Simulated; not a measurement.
Substrate model: C(111) 1x1 surface, 12 top atoms, 3 bilayers, bottom bilayer H-capped and fixed, every top atom capped by H; cell 7.5 x 8.7 Å; about 5 Å thick over the host's atoms, 36 atoms held. These are PBE-D3(BJ) (plane waves to 420 eV, PAW) values and carry that method's errors. Sampling: 2x1x1 k points. The slab states were run without spin polarisation. Results hold for this slab, coverage and mesh. No zero-point or entropy terms are included. Each state was relaxed from one prepared geometry.

End state of this step: TMB exchanges a ligand with a surface C-H group and alkane forms. Atoms near the product:

| atom | x (Å) | y (Å) | z (Å) |
|---|---|---|---|
| C(0) | -0.002 | -0.005 | 6.698 |
| C(1) | 1.247 | 2.167 | 6.703 |
| H(14) | -0.001 | -0.012 | 7.807 |
| H(15) | 1.196 | 2.147 | 7.801 |
| H(30) | -0.028 | 4.339 | 7.821 |
| H(46) | 2.517 | 0.006 | 7.813 |
| H(47) | -3.704 | 2.135 | 7.791 |
| H(62) | -0.871 | 2.947 | 10.197 |
| C(65) | -1.258 | 2.175 | 6.700 |
| H(78) | -2.516 | -0.008 | 7.807 |
| H(79) | -1.259 | 2.176 | 7.806 |
| H(94) | -2.486 | 4.340 | 7.822 |
| B(a0) | -5.029 | 4.352 | 8.484 |
| C(a1) | -5.199 | 5.609 | 9.454 |
| H(a2) | -4.621 | 5.447 | 10.378 |
| H(a3) | -5.015 | 6.628 | 9.112 |
| H(a4) | -6.256 | 5.575 | 9.782 |
| C(a5) | -0.918 | 1.920 | 10.577 |
| H(a6) | -1.878 | 1.472 | 10.299 |
| H(a7) | -0.104 | 1.336 | 10.134 |
| H(a8) | -0.815 | 1.926 | 11.667 |
| C(a9) | -4.866 | 3.106 | 9.467 |
| H(a10) | -5.006 | 2.082 | 9.117 |
| H(a11) | -3.833 | 3.170 | 9.857 |
| H(a12) | -5.503 | 3.253 | 10.353 |

Question: What energy does it take to move CH4 into the gas, one a cell, with the surface relaxed behind it, and what are its closest contacts before it leaves?

Answer: 0.17 eV. Its closest contacts to the rest of the cell: H(62)...H(79) 2.54 Å, H(a6)...H(a11) 2.63 Å, H(a6)...H(79) 2.66 Å.

Here TMB is trimethylboron.
